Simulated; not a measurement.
Checking a run of the unnamed code on Mg6MnW (Amm2, 8 atoms in the cell). The aim is a self-consistent single point with DFT, PBEsol, plane waves, PAW files made with PBE.

Cell that was meant: a = 4.9357 Å, b = 6.2332 Å, c = 6.2332 Å, α = 56.84°, β = 90.00°, γ = 90.00°.

Part of the input:

Unnamed-code input:
```yaml
    - { symbol: Mn, position: [0.50000000, 0.16684000, 0.16684000], spin: 4.0 }
    - { symbol: W, position: [0.50000000, 0.67468000, 0.67468000], spin: 1.0 }
basis:
  ecutwfc: 145.0
kpoints:
  mp_grid: { grid: [3, 3, 3] }
hamiltonian:
[...]
magnetization:
  spin_polarized: true
scf:
  occupations: { method: gaussian, width: 0.2 }
output:
  forces: true
  eigenvalues: true
```

Output, abridged:

```
   [... lines left out ...]
PAW frozen core: W, regenerated for the run's functional, and the local potential with it
Initial density: superposition of atomic densities (chi_scale 0.1, normalization cell, long waves kept (reshape's long-wave potential 0.01 eV rms))
Starting moments: Σ|m| = 5 μB on 2 of 8 sites
Initial wavefunctions: pseudopotential atomic-orbital guess
Eigensolver: davidson
Functional: x = pbesol(κ = 0.804, μ = 0.12345679012345678), c = pbesol(β = 0.046)
SCF iter   1: F=—  HF=-25438.740354 eV  |F-HF|=—  |Δ(HF+E_count)|=         —  Δρ=1.70e-1 (↑1.70e-1 ↓7.55e-2)  dr2=5.89e1  dr2_m=6.55e0  M=2.036 μB ∫|m|=2.699 μB  β_m=0.30  ethr=3.10e-3  ⟨swp⟩=8.4  Hψ=3650  notcnv=0
Mixer restart at iter 1: flushing history
all-band conjugate gradients solve this SCF's bands
preconditioner: auto → Kerker (q_TF=auto, 2.473 Å⁻¹)
   [... lines left out ...]
SCF iter  15: F=—  HF=-25401.413469 eV  |F-HF|=—  |Δ(HF+E_count)|=   7.03e-8  Δρ=4.62e-6 (↑1.46e-6 ↓4.62e-6)  dr2=4.57e-8  dr2_m=1.07e-8  M=2.190 μB ∫|m|=4.076 μB  β_m=1.00  ethr=4.55e-10  ⟨swp⟩=2.0  Hψ=1060  notcnv=0  defer=42
SCF iter  16: F=-25401.413469 eV  HF=-25401.413469 eV  |F-HF|=8.27e-8  |Δ(HF+E_count)|=   5.19e-9  Δρ=4.97e-6 (↑1.07e-6 ↓4.97e-6)  dr2=9.88e-8  dr2_m=6.18e-9  M=2.190 μB ∫|m|=4.076 μB  ethr=5.13e-11  ⟨swp⟩=7.2  Hψ=2862  notcnv=0
SCF 1 converged in 16 iterations: F = -25401.413469 eV  dr2 = 9.88e-8
Crystal: 8 atoms, lattice volume = 160.539 Å³
Initial density: read from a saved state, or passed on in memory by an earlier SCF of this step, an earlier step, the calling program or the single point that …
Starting moments: Σ|m| = 5 μB on 2 of 8 sites; this step starts from the density that it was given
Initial wavefunctions: those read from a saved state, or passed on in memory by an earlier step or the calling program
iter 1 solved again at ethr=1.11e-10 eV; its pass at ethr=1.12e-6 eV (dr2=9.88e-8 eV) is discarded
   [... lines left out ...]
preconditioner: auto → Kerker (q_TF=auto, 2.473 Å⁻¹)
spin=Collinear: Kerker preconditioning applied to the charge; magnetization (m = ρ↑ − ρ↓) channel mixes plain (no charge-response kernel on spin).
Crystal: 8 atoms, lattice volume = 160.539 Å³
preconditioner: auto → Kerker (q_TF=auto, 2.473 Å⁻¹)
spin=Collinear: Kerker preconditioning applied to the charge; magnetization (m = ρ↑ − ρ↓) channel mixes plain (no charge-response kernel on spin).
WARN: the starting moments were not kept: 1 of 2 ended reversed and 1 kept their direction, counting a site from 0.1 μB …
Absolute magnetization: 4.0755 μB (∫|ρ↑−ρ↓|, with the PAW one-centre terms)
Free energy (F): -25401.413469 eV
Fermi energy:    7.886748 eV
   [... lines left out ...]
  atom   8  W      0.00000000    -0.00000000     0.04011494
--- Stress (GPa, compression-positive) ---
        4.983912       0.000000       0.000000
        0.000000      -8.633766      -0.000000
        0.000000      -0.000000      -2.142199
  P = ⅓ Tr σ = -1.9307 GPa (-19.307 kbar)
  The stress holds the Pulay correction. Without it, at fixed plane waves, as pw.x and ABINIT print it: P = -712.5279 GPa
```

Task: Is this run sound? If not, what is wrong?

Result: The run is not sound. The fault is a basis or grid far too coarse for these potentials. Far below the cutoff that the potentials were made for, the basis cannot represent the orbitals near the nuclei, and energies, forces and above all the stress go wrong. To fix it, restore the cutoff that the potentials need and check convergence. The run converged in 24 iterations without an error; against the sound input the free energy rises by 24.2 eV/atom, the pressure goes from -4.03 to -1.93 GPa, the largest force goes from 0.128 to 1.035 eV/Å and the size of the net moment goes from 0.34 to 0.27 μB/atom. At a fixed set of plane waves, without the program's Pulay estimate, the pressure is -712.53 GPa against -4.06 GPa.

The sound input it was made from differs as follows (other fixes are possible):
```diff
-  ecutwfc: 145.0
+  ecutwfc: 30.9 Ry
-  occupations: { method: gaussian, width: 0.2 }
+  occupations: { method: gaussian, width: 0.0147 Ry }
```

With that input, the run converged in 14 iterations: free energy E − TS (on the zero of these files) -25595.1635 eV; Fermi level (on the code's own zero) 8.09 eV; pressure -4.03 GPa; largest force (vector length) 0.128 eV/Å; size of the cell's spin moment 2.72 μB (DFT, PBEsol, plane waves, PAW files made with PBE).

On the sound input: the starting cell comes from a database of computed structures (which also holds hypothetical and non-ambient phases and stackings), without a prior relaxation at this level. Its lattice was rescaled by a random factor within 2.5 % of one. The magnetic order is the one reached from the typed start; others were not searched systematically. The program warned that a starting moment was not kept. With a pressure of about -4 GPa the cell is away from its equilibrium volume at this level. The unnamed code's pressure includes its estimate of the finite-basis (Pulay) stress. Without a gap this mesh is coarse (it stands for a supercell whose shortest vector is 15 Å).
